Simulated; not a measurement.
A structure of Sn 8H (hchhhhhc) (a stacking that need not occur in nature) off equilibrium:

```
CELL_PARAMETERS angstrom
      4.70726     0.00000     0.00000
     -2.35363     4.07661     0.00000
      0.00000     0.00000    30.74768
ATOMIC_POSITIONS crystal
  Sn 0.00000 0.00000 0.00000
  Sn 0.00000 0.00000 0.09375
  Sn 0.66667 0.33333 0.12500
  Sn 0.66667 0.33333 0.21875
  Sn 0.33333 0.66667 0.25000
  Sn 0.33333 0.66667 0.34375
  Sn 0.66667 0.33333 0.37500
  Sn 0.66667 0.33333 0.46875
  Sn 0.33333 0.66667 0.50000
  Sn 0.33333 0.66667 0.59375
  Sn 0.66667 0.33333 0.62500
  Sn 0.66667 0.33333 0.71875
  Sn 0.33333 0.66667 0.75000
  Sn 0.33333 0.66667 0.84375
  Sn 0.66667 0.33333 0.87500
  Sn 0.66667 0.33333 0.96875
```

All values below come from PBE (plane waves to 420 eV, PAW). No spin–orbit coupling. Its k-point mesh 12×12×2, Fermi–Dirac width 0.01 eV.

What forces act on the atoms (eV/Å, in the order given), and what is the pressure?


```json
[
 {"atom": "Sn1", "Fx": "0.000", "Fy": "0.000", "Fz": "-0.087"},
 {"atom": "Sn2", "Fx": "0.000", "Fy": "0.000", "Fz": "0.087"},
 {"atom": "Sn3", "Fx": "0.000", "Fy": "0.000", "Fz": "0.034"},
 {"atom": "Sn4", "Fx": "0.000", "Fy": "0.000", "Fz": "-0.035"},
 {"atom": "Sn5", "Fx": "0.000", "Fy": "0.000", "Fz": "-0.071"},
 {"atom": "Sn6", "Fx": "0.000", "Fy": "0.000", "Fz": "0.057"},
 {"atom": "Sn7", "Fx": "0.000", "Fy": "0.000", "Fz": "-0.041"},
 {"atom": "Sn8", "Fx": "0.000", "Fy": "0.000", "Fz": "0.040"},
 {"atom": "Sn9", "Fx": "0.000", "Fy": "0.000", "Fz": "-0.043"},
 {"atom": "Sn10", "Fx": "0.000", "Fy": "0.000", "Fz": "0.043"},
 {"atom": "Sn11", "Fx": "0.000", "Fy": "0.000", "Fz": "-0.040"},
 {"atom": "Sn12", "Fx": "0.000", "Fy": "0.000", "Fz": "0.041"},
 {"atom": "Sn13", "Fx": "0.000", "Fy": "0.000", "Fz": "-0.057"},
 {"atom": "Sn14", "Fx": "0.000", "Fy": "0.000", "Fz": "0.071"},
 {"atom": "Sn15", "Fx": "0.000", "Fy": "0.000", "Fz": "0.035"},
 {"atom": "Sn16", "Fx": "0.000", "Fy": "0.000", "Fz": "-0.034"}
]
```

Pressure: -0.11 GPa.
